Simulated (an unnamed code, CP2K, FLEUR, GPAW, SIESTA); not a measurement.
# One structure in several programs: Sr2CuS2Cl2 (I4/mmm, 7 atoms in the cell)

Self-consistent single point.

```xyz
7
Lattice="-2.2772 2.2772 7.9424 2.2772 -2.2772 7.9424 2.2772 2.2772 -7.9424" Properties=species:S:1:pos:R:3 pbc="T T T"
Sr     0.0000     0.0000     5.9552
Sr     0.0000     0.0000     9.9296
Cu     0.0000     0.0000     0.0000
S      0.0000     2.2772     0.0000
S      2.2772     0.0000     0.0000
Cl     0.0000     0.0000     3.0180
Cl     0.0000     0.0000    12.8669
```

Shared settings, as the unnamed code writes them: kpoints.mp_grid.grid = 5 5 5; scf.occupations.method = fermi_dirac; scf.occupations.width = 0.1 eV. Potentials and cutoffs stand in the table.

```tsv
code	model	pressure (GPa)	largest force (eV/Å)	cutoff
unnamed code	PBEsol, PAW files made with PBE	-1.25	0.053	default
CP2K	PBEsol, GPW, DZVP-MOLOPT-SR-GTH basis, GTH-PBE potentials (GTH_POTENTIALS)	-0.41	0.110	grid 600 Ry
SIESTA	GGA PBEsol, numerical atomic orbitals TZP, PseudoDojo PBEsol standard norm-conserving potentials (rewritten from UPF to PSML)	-1.03	0.205	grid 400 Ry
GPAW	PBEsol, GPAW PAW datasets PBEsol (made by gpaw-setup)	-0.90	0.062	850 eV
FLEUR	PBEsol, all-electron FLAPW (FLEUR), scalar-relativistic valence	–	0.055	Kmax 4.1 1/bohr
```

Size of the force on each atom (eV/Å): Sizes of forces hide their directions.

```json
[
 {"code": "unnamed code", "Sr1": "0.029", "Sr2": "0.029", "Cu3": "0.000", "S4": "0.000", "S5": "0.000", "Cl6": "0.053", "Cl7": "0.053"},
 {"code": "CP2K", "Sr1": "0.061", "Sr2": "0.061", "Cu3": "0.000", "S4": "0.000", "S5": "0.000", "Cl6": "0.110", "Cl7": "0.110"},
 {"code": "SIESTA", "Sr1": "0.205", "Sr2": "0.205", "Cu3": "0.000", "S4": "0.000", "S5": "0.000", "Cl6": "0.173", "Cl7": "0.173"},
 {"code": "GPAW", "Sr1": "0.010", "Sr2": "0.010", "Cu3": "0.000", "S4": "0.000", "S5": "0.000", "Cl6": "0.062", "Cl7": "0.062"},
 {"code": "FLEUR", "Sr1": "0.031", "Sr2": "0.031", "Cu3": "0.000", "S4": "0.000", "S5": "0.000", "Cl6": "0.055", "Cl7": "0.055"}
]
```

A dash marks a value that a program does not give, or that is left out as unsure.

In all five programs spin polarisation is off; with an odd number of electrons in the cell that forces a metal, and a magnetic state may lie lower.

The spread over the programs that give each value: pressure within 0.84 GPa; largest force within 0.152 eV/Å.

CP2K and SIESTA use small atom-centred bases, whose incompleteness enters pressures, forces and empty levels differently from a plane-wave cutoff. FLEUR treats all electrons, but the usual bases taken here (sphere radii, linearisation, local orbitals, empty states) were not tested for convergence, so the values are no reference for the others. The unnamed code's pressure is given at a fixed set of plane waves, as the other plane-wave codes print theirs. In the force vectors, CP2K (by 0.081) and SIESTA (by 0.186) lie more than 0.08 eV/Å from the median of the plane-wave programs.

The starting cell comes from a database of computed structures (which also holds hypothetical and non-ambient phases and stackings), without a prior relaxation at this level. Its lattice was rescaled by a random factor within 2.5 % of one.

Keys are those of the unnamed code.
